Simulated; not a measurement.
Base system: PtSe₂ in the CdI2 type structure (space group P-3m1, No. 164; a = 3.739 Å, c = 4.630 Å; layered).

The values are results of PBEsol-D3(BJ), no spin-orbit coupling, not measurements.

Base values:

| Item | Value |
|---|---|
| Band gap | zero |

The change: a free-standing slab of 2 layers (6 atoms, 3 a layer) is cut normal to the stacking axis, with 15 Å of vacuum and the in-plane cell relaxed.

Estimate the effect on the excess energy per area of both faces and band gap.

The excess energy per area of both faces (slab less bulk energy over the cell's area: twice a surface energy) is 1.2 J/m² (uncertain by up to 0.08 J/m²); the band gap changes from zero to 0.15 eV.

The excess energy carries the mismatch between the slab's and the bulk's meshes. Spin-orbit coupling, missing from the scalar runs, can matter with Pt. Whether these cells are dynamically stable was not tested. The final runs are not spin-polarised. The zero or small gap of PtSe2 can change with the level of theory.
